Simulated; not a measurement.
monolayer 1T PbI2 under biaxial strain, atoms relaxed at each strain; no spin-orbit coupling. Depth of the valence edge below the vacuum level, read on the runs' k-meshes; the valley that forms the edge may change with strain.

Level of theory: PBE (plane waves to 420 eV, PAW).

```csv
run,strain (%),valence edge below vacuum (eV)
-4 %,-4,6.26
-2 %,-2,6.36
+0 %,0,?
+2 %,2,6.55
+4 %,4,6.57
+6 %,6,6.58
```

Q: Fit a straight line y = a·x + b by least squares to the 5 complete rows (x: strain (%); y: valence edge below vacuum (eV)).

A: the means are x̄ = 1.20 and ȳ = 6.4640; Σ(x − x̄)² = 68.800 and Σ(x − x̄)(y − ȳ) = 2.3160, so a = 0.034 and b = ȳ − a·x̄ = 6.424. The largest residual is 0.059. Averaged over this range, the edge moves by -0.034 eV on the absolute scale for each 1 % of biaxial strain, but the rate isn't constant: the depth levels off beyond +2 %.

Q: What does the line predict for the withheld row, +0 %, and what did the calculation give?

A: the line gives 6.42; the calculation gave 6.46, a miss of 0.04. It comes from the bend in the data, steep up to +2 % and nearly flat beyond, which leaves a straight line too shallow in the middle of the range.
